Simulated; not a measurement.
ZnS under a change: Li interstitial (started 2.42 Å from the nearest host atom)

Base system: an 8-atom supercell of ZnS in the wurtzite structure (space group P6_3mc, No. 186; a = 3.782 Å, c = 6.208 Å) at its relaxed geometry.

One thing is altered: one Li atom is added in an open site, starting 2.42 Å from the nearest host atom, atoms relaxed at fixed cell, starting from a slightly rattled geometry.

Level of theory: plane-wave PAW DFT at the PBEsol level (unnamed code 420 eV), without spin-orbit coupling. k-mesh 4×6×4 (Γ-centred); smearing 0.01 eV (Fermi–Dirac).

```tsv
quantity	base	changed	shift
pressure	0.0 GPa	5.5 GPa	+5.5 GPa
largest displacement of a host atom from its site in the perfect cell	–	about 0.2 Å	–
final site of the added atom	–	6 S at 2.40–3.06 Å (octahedral)	–
```

Final structure:

```
CELL_PARAMETERS angstrom
      5.67324    -3.27544     0.00000
      1.89108     3.27544     0.00000
      0.00000     0.00000     6.20766
ATOMIC_POSITIONS crystal
  Zn 0.17155 0.49955 0.97873
  Zn 0.66469 0.00037 0.01539
  Zn 0.81687 0.49975 0.52459
  Zn 0.35225 0.99992 0.50202
  S  0.16463 0.49983 0.60843
  S  0.66774 0.99988 0.64589
  S  0.83690 0.50015 0.13800
  S  0.32937 0.99955 0.12270
  Li 0.00856 0.99957 0.30814
```

The cell is small, so the values are those of an ordered compound at a high defect concentration; dilute-limit values will differ. The mesh was chosen for an insulator and is coarse for the gapless case. Starting moments died away, wholly or in part, for Li interstitial (started 2.42 Å from the nearest host atom); another magnetic solution may exist. The defect cell is spin-polarised and ends with 0.0 μB.
